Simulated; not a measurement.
Starting structure for a constructed model of the (111) surface of fcc Pd, a pseudomorphic layer of Ni in the host's stacking (bottom of the slab: a bare face, its two planes held).

```yaml
crystal:
  lattice:
    - [2.78861, 0.00000, 0.00000]
    - [-1.39431, 2.41501, 0.00000]
    - [0.00000, 0.00000, 30.00000]
  atoms:
    - { symbol: Pd, position: [0.33333, 0.66667, 0.27310] }
    - { symbol: Pd, position: [0.66667, 0.33333, 0.34900] }
    - { symbol: Pd, position: [0.00000, 0.00000, 0.42489] }
    - { symbol: Pd, position: [0.33333, 0.66667, 0.50079] }
    - { symbol: Pd, position: [0.66667, 0.33333, 0.57669] }
    - { symbol: Pd, position: [0.00000, 0.00000, 0.65258] }
    - { symbol: Ni, position: [0.33333, 0.66667, 0.72690] }
```

The numbers are results of PBE (plane waves to 420 eV, PAW), not measurements.

Model: 7-atom slab, 13.6 Å thick at the start, 15x15x1 mesh, Fermi-Dirac 0.1 eV, dipole correction, 2 atoms held, the rest relaxed; held to the start's symmetry, so lower structures may exist; spin-polarised, no spin-orbit, no U. Held atoms (counted from 1): 1, 2.

Q: Which atoms move most when this structure relaxes, how far, and what energy is gained?

A: the energy falls by 0.11 eV. The run ends with a moment of 1.5 μB a cell. It is one candidate, not shown to be the stable structure of the face. Moves over a fifth of the largest (Å, atoms counted from 1):

```csv
atom,Δx,Δy,Δz
Ni7,0.00,0.00,-0.20
```

Path of the relaxation:

| step | E − E_final (eV) | largest force component (eV/Å) |
|---|---|---|
| 1 | 0.106 | 0.870 |
| 2 | 0.000 | 0.045 |
| 3 | 0.000 | 0.017 |
